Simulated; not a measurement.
A computed series for RbBr: response to strain

Start from RbBr in the rock salt structure (space group Fm-3m, No. 225).

```yaml
crystal:
  lattice:
    - [0.00000, 3.42164, 3.42164]
    - [3.42164, 0.00000, 3.42164]
    - [3.42164, 3.42164, 0.00000]
  atoms:
    - { symbol: Rb, position: [0.00000, 0.00000, 0.00000] }
    - { symbol: Br, position: [0.50000, 0.50000, 0.50000] }
```

Cartesian axes are those of the cell as printed.

Strains are applied to the cell and any free atomic positions relax; under biaxial strain the out-of-plane vector relaxes too.

Computed with plane-wave PAW DFT at the PBEsol level (unnamed code 420 eV), no spin-orbit coupling.

| biaxial strain, plane normal [001], relaxed out of plane (%) | band gap (eV) |
|---|---|
| 0 | 4.22 |
| 0.5 | 4.20 |
| 1 | ? |
| 1.5 | 4.15 |
| 2 | 4.13 |
| 2.5 | 4.11 |
| 3 | 4.08 |

**Question.** Fit E_g = E₀ + Dε (ε in %) to the rows shown and predict the withheld row.

**Answer.** Least squares on the printed values gives E₀ = 4.22 eV, D = -46.1 meV per % of strain (largest residual 0.00 eV); this predicts 4.18 eV, and the run gives 4.18 eV, in agreement.

Whether these cells are dynamically stable was not tested.
